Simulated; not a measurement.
Start from Ba₂TiO₄ (space group P4/mmm, No. 123; a = 3.928 Å, c = 8.544 Å; a cell from a computed database, its experimental status unchecked).

Now apply this change: cell and atoms relaxed at a pressure of 3 GPa.

Levels (PAW): r2SCAN+rVV10 (500 eV, no spin-orbit coupling); HSE06 (420 eV, no spin-orbit coupling).

The geometry is relaxed with r2SCAN+rVV10.

- r2SCAN+rVV10 band gap: 2.29 eV

Predict the band gap from HSE06.

The band gap increases by 1.11 eV, from 2.29 eV to 3.40 eV.

Single points use the geometry relaxed with r2SCAN+rVV10. Their cutoffs differ, which shifts pressures a little. HSE06 gaps are upper bounds (no full band path). Load acts through the strain it causes; cell and atoms are relaxed under it. No phonon test of stability was made. The final runs are not spin-polarised.
